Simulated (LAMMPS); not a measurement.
Symmetric tilt boundaries about [1-10] in Ag (fcc) at 0 K, each the lowest of many starting structures.

Level of theory: classical force field (static), pair style eam, the elements' _u3.eam files (universal-3 set of Foiles, Baskes and Daw); code LAMMPS.

| rotation (°) | energy | Σ | excess volume | plane |
|---|---|---|---|---|
| 22.8 | 0.519 J/m² | 51 | 0.30 Å | (117) |
| 26.5 | 0.544 J/m² | 19 | 0.27 Å | (116) |
| 33.7 | 0.526 J/m² | 107 | 0.36 Å | (3 3 14) |
| 38.9 | 0.468 J/m² | 9 | 0.17 Å | (114) |
| 44 | 0.357 J/m² | 57 | 0.33 Å | (227) |
| 55.9 | 0.239 J/m² | 41 | 0.10 Å | (338) |
| 61 | 0.284 J/m² | 97 | 0.04 Å | (5 5 12) |
| 70.5 | 0.441 J/m² | 3 | 0.09 Å | (112) |
| 80.6 | 0.467 J/m² | 43 | 0.12 Å | (335) |
| 83 | 0.483 J/m² | 57 | 0.10 Å | (558) |
| 86.6 | 0.469 J/m² | 17 | 0.08 Å | (223) |
| 102 | 0.195 J/m² | 81 | -0.13 Å | (778) |
| 109 | 0.001 J/m² | 3 | 0.00 Å | (111) |
| 121 | 0.382 J/m² | 33 | 0.26 Å | (554) |
| 124 | 0.440 J/m² | 41 | 0.27 Å | (443) |
| 130 | 0.506 J/m² | 11 | 0.31 Å | (332) |
| 136 | 0.585 J/m² | 57 | 0.37 Å | (774) |
| 141 | 0.567 J/m² | 9 | 0.37 Å | (221) |
| 145 | 0.610 J/m² | 89 | 0.39 Å | (994) |
| 148 | 0.600 J/m² | 27 | 0.33 Å | (552) |
| 153 | 0.574 J/m² | 19 | 0.33 Å | (331) |
| 164 | 0.537 J/m² | 51 | 0.36 Å | (551) |

Caution (rows 22.8; 33.7; 44; 61; 148): the lowest energy was reached by under three starts, so a lower structure may have been missed.
